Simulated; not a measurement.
Consider a 16-atom cell of (Zn,Cd)GeAs2 started in the chalcopyrite structure, site fractions Zn 0.250, Cd 0.750, short-range order -0.33 among the nearest mixed sites of the first mixed sublattice (0 is random, a negative value favours unlike neighbours), space group P-4 at the end, an ordered arrangement that its symmetry holds. Its start:

```xyz
16
Lattice="5.9879 0.0000 0.0000 0.0000 5.9879 0.0000 0.0000 0.0000 11.4789" Properties=species:S:1:pos:R:3 pbc="T T T"
Cd     0.0000     0.0000     0.0000
Zn     2.9940     2.9940     5.7394
Cd     0.0000     2.9940     2.9157
Cd     2.9940     0.0000     8.5632
Ge     0.0000     0.0000     5.7394
Ge     2.9940     2.9940     0.0000
Ge     2.9940     0.0000     2.9325
Ge     0.0000     2.9940     8.5464
As     1.4181     1.5653     7.0787
As     4.3339     4.4971     1.4589
As     4.4971     1.6540    10.0200
As     1.5653     4.5698     4.4002
As     1.6540     1.4908     1.4589
As     4.5698     4.4226     7.0787
As     4.4226     1.4181     4.4002
As     1.4908     4.3339    10.0200
```

Method: PBE (plane waves to 420 eV, PAW). No spin–orbit coupling. Its k-point mesh 4×4×2, Fermi–Dirac width 0.01 eV.

Question: Predict the alloy's volume and bond lengths.

Answer: 
| Property | Value |
|---|---|
| volume per atom | 25.58 Å³ |
| As–Ge bonds (within 1.22 times the sum of covalent radii) | 2.485 Å on average, from 2.478 to 2.494 (16) |
| As–Cd bonds (within 1.22 times the sum of covalent radii) | 2.655 Å on average, from 2.649 to 2.658 (12) |
| As–Zn bonds (within 1.22 times the sum of covalent radii) | 2.536 Å on average, from 2.536 to 2.536 (4) |
